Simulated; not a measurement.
# A self-consistent single point of CdSe (F-43m, 2 atoms in the cell) with the unnamed code

Level of theory: PBE, PAW files (plane waves; the unnamed code).

Input as run:

Unnamed-code input:
```yaml
# CdSe
crystal:
  lattice:
    - [0.000000, 3.042024, 3.042024]
    - [3.042024, 0.000000, 3.042024]
    - [3.042024, 3.042024, 0.000000]
  atoms:
    - { symbol: Cd, position: [0.000000, 0.000000, 0.000000] }
    - { symbol: Se, position: [0.750000, 0.750000, 0.750000] }
kpoints:
  mp_grid: { grid: [6, 6, 6] }
hamiltonian:
  xc: pbe
  pseudopotentials: { paw: { folder: ./paw }, kind: paw }
scf:
  occupations: { method: fixed }
output:
  forces: true
  eigenvalues: true
  stress: true
```

Output (repeated stretches shortened):

```
WARN basis.ecutwfc = 420 eV, the default
WARN dft: RAYON_NUM_THREADS=1 ignored (pool sized by the plan → 1); use --threads N
Pseudopotentials: kind: paw
Pseudopotential: Cd, paw, valence charge 20
Pseudopotential: Se, paw, valence charge 16
Crystal: 2 atoms, lattice volume = 56.301 Å³
Basis set: ecut = 420 eV, 1067 PW (Γ), exchange–correlation on 60×60×60 points (8 copies of the dense FFT grid, shifted against one another)
Bands: 22, of which v1, the nominal top of the filled ones, is band 18 counted from 1 (17 counted from 0)
Symmetry: 24 space group operations
Space group: F-43m (ITA 216), of the structure as read, at distance tolerance 3.8e-5 Å
k-points: 16 of 216 (time reversal used)
Initial density: superposition of atomic densities (chi_scale 0.1, normalization cell, long waves kept (reshape's long-wave potential 0.00 eV rms))
Initial wavefunctions: pseudopotential atomic-orbital guess
Eigensolver: davidson
Functional: x = pbe(κ = 0.804, μ = 0.2195149727645171), c = pbe(β = 0.06672455060314922)
SCF iter   1: F=—  HF=-13725.385683 eV  |F-HF|=—  |Δ(HF+E_count)|=         —  Δρ=5.08e-2  dr2=1.43e0  ethr=3.10e-3  ⟨swp⟩=4.8  Hψ=1313  notcnv=0  defer=27
all-band conjugate gradients solve this SCF's bands
preconditioner: auto → none
SCF iter   2: F=—  HF=-13724.916130 eV  |F-HF|=—  |Δ(HF+E_count)|=   4.70e-1  Δρ=2.06e-2  dr2=1.96e-1  ethr=3.10e-3  ⟨swp⟩=4.0  Hψ=864  notcnv=0  defer=29
SCF iter   3: F=—  HF=-13724.853008 eV  |F-HF|=—  |Δ(HF+E_count)|=   6.31e-2  Δρ=9.28e-3  dr2=2.66e-2  ethr=5.44e-4  ⟨swp⟩=2.6  Hψ=590  notcnv=0  defer=27
SCF iter   4: F=—  HF=-13724.847750 eV  |F-HF|=—  |Δ(HF+E_count)|=   5.26e-3  Δρ=9.05e-4  dr2=2.15e-4  ethr=7.38e-5  ⟨swp⟩=2.2  Hψ=628  notcnv=0  defer=25
SCF iter   5: F=—  HF=-13724.847885 eV  |F-HF|=—  |Δ(HF+E_count)|=   1.35e-4  Δρ=1.50e-4  dr2=6.21e-6  ethr=5.98e-7  ⟨swp⟩=2.0  Hψ=616  notcnv=0  defer=28
SCF iter   6: F=—  HF=-13724.847893 eV  |F-HF|=—  |Δ(HF+E_count)|=   7.74e-6  Δρ=1.75e-5  dr2=2.18e-7  ethr=1.73e-8  ⟨swp⟩=2.0  Hψ=640  notcnv=0  defer=22
SCF iter   7: F=-13724.847892 eV  HF=-13724.847892 eV  |F-HF|=4.36e-8  |Δ(HF+E_count)|=   2.40e-7  Δρ=1.16e-5  dr2=7.69e-8  ethr=2.78e-10  ⟨swp⟩=6.4  Hψ=1724  notcnv=0
SCF 1 converged in 7 iterations: F = -13724.847892 eV  dr2 = 7.69e-8
SCF converged after 7 iterations
Free energy (F): -13724.847892 eV
Harris-Foulkes:  -13724.847892 eV  (|F-HF|=4.36e-8)
Internal energy: -13724.847892 eV  (E = F + TS)
E sigma→0 (E₀):  -13724.847892 eV
Fermi energy:    7.286822 eV
--- Per-component energies (eV) ---
  E_band       = -896.899549
  E_kinetic    = 551.771274
  E_local      = -6626.479942  (includes V_loc(G=0)·N_el)
  E_nonlocal   = -234.346290
  E_hartree    = 3222.123959
  E_xc         = -242.140796
  E_vxc        = -287.077039  (∫ρ·V_xc dr)
  E_paw        = -6229.155834  (= ΣΔE_a)
  E_vpaw       = -744.989601  (= ΣTr[D̂ρ^β])
  E_aug_tail   = -0.000049  (compensation charges beyond the density's cutoff)
  E_ewald      = -4166.620214
  E_smearing   = -0.000000  (= −TS)
  E_closure    = -0.000000  (closes the sum)
  Σ components = -13724.847892   (vs F -13724.847892, Δ=0.00e0)
--- Forces (eV/Å), atoms counted from 1 ---
  atom   1  Cd    -0.00000000     0.00000000     0.00000000
  atom   2  Se     0.00000000    -0.00000000    -0.00000000
  max |Σ_I F_I| component: 1.47e-16 eV/Å
--- Stress (GPa, compression-positive) ---
        2.801641      -0.000000      -0.000000
       -0.000000       2.801641       0.000000
       -0.000000       0.000000       2.801641
  P = ⅓ Tr σ = 2.8016 GPa (28.016 kbar)
  The stress holds the Pulay correction. Without it, at fixed plane waves, as pw.x and ABINIT print it: P = 2.7768 GPa
--- Band table (eV; the first three rows and the last of 16) ---
  k-point 0: bands = ["-94.3452", "-55.4090", "-55.4090", "-55.4090", "-39.3685", "-39.3685", "-39.3685", "-39.3651", "-39.3651", "-5.3001", "-0.6406", "-0.6406", "-0.6406", "-0.2669", "-0.2669", "7.2868", "7.2868", "7.2868", "7.8914", "13.2301", [...]
  k-point 1: bands = ["-94.3452", "-55.4091", "-55.4090", "-55.4090", "-39.3685", "-39.3685", "-39.3685", "-39.3651", "-39.3651", "-5.2081", "-0.6119", "-0.6119", "-0.5528", "-0.2678", "-0.2678", "5.5876", "7.0776", "7.0776", "9.1975", "12.9898", [...]
  k-point 2: bands = ["-94.3452", "-55.4092", "-55.4091", "-55.4091", "-39.3685", "-39.3685", "-39.3685", "-39.3651", "-39.3651", "-5.0213", "-0.5640", "-0.5640", "-0.2570", "-0.2570", "-0.2520", "3.7759", "6.7076", "6.7076", "9.6967", "13.8006", [...]
  k-point 15: bands = ["-94.3452", "-55.4093", "-55.4092", "-55.4091", "-39.3686", "-39.3685", "-39.3684", "-39.3651", "-39.3650", "-4.8102", "-0.4544", "-0.4334", "-0.3299", "-0.2395", "0.1880", "3.2835", "5.1548", "5.1666", "11.6579", "11.9213", [...]
```

The run converged in 7 iterations.

The starting cell comes from a database of computed structures (which also holds hypothetical and non-ambient phases and stackings), without a prior relaxation at this level. Its lattice was rescaled by a random factor within 2.5 % of one. The unnamed code's pressure includes its estimate of the finite-basis (Pulay) stress.
